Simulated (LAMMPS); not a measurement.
Dislocations in Al (fcc), in cylinders with a held elastic rim. The core energy is the value at a radius of one Burgers vector of the logarithmic elastic energy, whose prefactor gives K.

Method: classical force field (static), pair style eam/fs, file Al_mm.eam.fs; code LAMMPS.

```
dislocation                                 core energy         K  ribbon
------------------------------------------  -----------  --------  ------
1/2<110> edge, start split 0, period 5.0 Å    0.15 eV/Å  43.9 GPa   6.8 Å
1/2<110> edge, start split 3, period 5.0 Å    0.15 eV/Å  43.8 GPa   6.8 Å
1/2<110> edge, start split 6, period 5.0 Å    0.15 eV/Å  43.9 GPa   6.8 Å
```
